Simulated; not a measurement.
The reference is Cu in the fcc (Cu type) structure (space group Fm-3m, No. 225).

```
CELL_PARAMETERS angstrom
      0.00000     1.78169     1.78169
      1.78169     0.00000     1.78169
      1.78169     1.78169     0.00000
ATOMIC_POSITIONS crystal
  Cu 0.00000 0.00000 0.00000
```

The other end (x = 1) is Au in the fcc (Cu type) structure (space group Fm-3m, No. 225): 17.02 Å³/atom, gap zero.

Calculations: Kohn–Sham DFT with the PBEsol functional, run with PAW and 420 eV plane waves, scalar-relativistic without spin-orbit coupling, earlier PAW set.

Base values:

The shortest interatomic distance is 2.520 Å.

It is then changed as follows: a fraction x = 0.667 of the Cu sites is given to Au, ordered in a cell of 3 atoms (starting symmetry I4/mmm) and fully relaxed.

Starting cell:

```xyz
3
Lattice="0.0000 -1.9626 -1.9626 0.0000 -1.9626 1.9626 -5.8877 1.9626 0.0000" Properties=species:S:1:pos:R:3 pbc="T T T"
Au     0.0000     0.0000     0.0000
Au    -3.9251     0.0000     0.0000
Cu    -1.9626    -1.9626     0.0000
```

Task: What happens to the mixing energy, shortest interatomic distance and deviation of the volume from the linear?

Result: The mixing energy amounts to -0.04 eV/atom (to 0.01 eV only: unlike meshes or grids); the shortest interatomic distance rises by 0.146 Å, from 2.520 Å to 2.666 Å; the deviation of the volume from the linear (Vegard-type) interpolation amounts to +0.3 %.

Each cell is one ordered arrangement of few atoms, which overstates ordering effects compared with a random alloy. Whether these cells are dynamically stable was not tested. All final runs are without spin polarisation.
